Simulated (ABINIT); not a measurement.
**Short convergence ladders for AlGaN2 (P3m1, 4 atoms in the cell)**

```
CELL_PARAMETERS angstrom
      3.12955     0.00000     0.00000
     -1.56478     2.71027     0.00000
      0.00000     0.00000     5.07141
ATOMIC_POSITIONS crystal
  Al 0.00000 0.00000 0.99926
  Ga 0.66667 0.33333 0.49717
  N  0.66667 0.33333 0.11180
  N  0.00000 0.00000 0.62816
```

Base method: LDA (PW92), PAW (JTH v2.0 LDA PAW) (plane waves; ABINIT 10.0.3).

Base settings: pseudos = [Al.LDA_PW-JTH.xml, Ga.LDA_PW-JTH.xml, N.LDA_PW-JTH.xml]; ecut = 52 Ry; pawecutdg = 104 Ry; pawxcdev = 0; occopt = 1; ngkpt = 4 4 2; nshiftk = 1; shiftk = 0 0 0; potentials = JTH v2.0 LDA PAW; nband = 17.

The count of work is k-points × plane waves × bands × iterations; it is no time. Core times come from one kind of shared machine, to one figure; runs under 30 s give none.

**The force threshold of a relaxation**

On AlGaN2 (P3m1, 4 atoms in the cell): one atom moved by 0.15 angstrom.

In this ladder: toldfe = default; tolvrs = 1e-11; ionmov = 2; ntime = 40.

The mesh stays at the base's, so the ladder's end is converged at best in this setting alone.

Only quantities that move along the ladder and can be compared are tabulated; the gap is left out on so coarse a mesh.

```tsv
tolmxf	free energy less the last step's (meV/atom)	largest force left (eV/Å)	relaxation steps
0.00389 Ha/bohr	0.26	0.1601	5
0.00194 Ha/bohr	0.03	0.0680	6
0.000972 Ha/bohr	0.00	0.0172	7
0.000583 Ha/bohr	0.00	0.0172	7
0.000389 Ha/bohr	0.00	0.0172	7
0.000194 Ha/bohr	0.00	0.0029	8
9.72e-05 Ha/bohr	0.00	0.0029	8
3.89e-05 Ha/bohr	0.00	0.0019	9
1.94e-05 Ha/bohr	0.00	0.0003	11
```

Coarsest tolmxf that holds the largest force left within 0.01 eV/Å of the last step, with all finer ones: 0.000194 Ha/bohr; the step before is off by 0.017 eV/Å.

Coarsest tolmxf that holds the free energy within 0.1 meV/atom of the last step, with all finer ones: 0.00194 Ha/bohr; the step before is off by 0.26 meV/atom.

**The size of a vacancy's supercell**

On AlGaN2 (P3m1, 8 atoms in the cell), and larger cells.

In this ladder: occopt = 3; tsmear = 0.00183747 Ha. The cells are neutral and run without spin polarisation, though a neutral Ga vacancy can carry a magnetic moment, which would lower its energy.

Steps: 2 x 1 x 1 supercell, one Ga atom taken out, nothing relaxed; 2 x 2 x 1 supercell, one Ga atom taken out, nothing relaxed; and so on, with the mesh thinned in proportion.

Only quantities that move along the ladder and can be compared are tabulated.

| atoms | energy of the cell with the vacancy less the whole one (holds the removed atom on the program's zero: only its change counts) (eV) | count of work / last | core time / last (rough) |
|---|---|---|---|
| 8 | 2166.151 | 0.67 | 0.2 |
| 16 | 2166.111 | 0.48 | 0.3 |
| 32 | 2166.193 | 1.0 | 1 |

Smallest size that holds the energy of the cell with the vacancy less the whole one (holds the removed atom on the program's zero: only its change counts) within 0.05 eV: not settled: the last two steps still differ by 0.082 eV, over half the tolerance, so the ladder does not show it.

On the base run: the starting cell comes from a database of computed structures (which also holds hypothetical and non-ambient phases and stackings), without a prior relaxation at this level. Its lattice was rescaled by up to half a per cent.
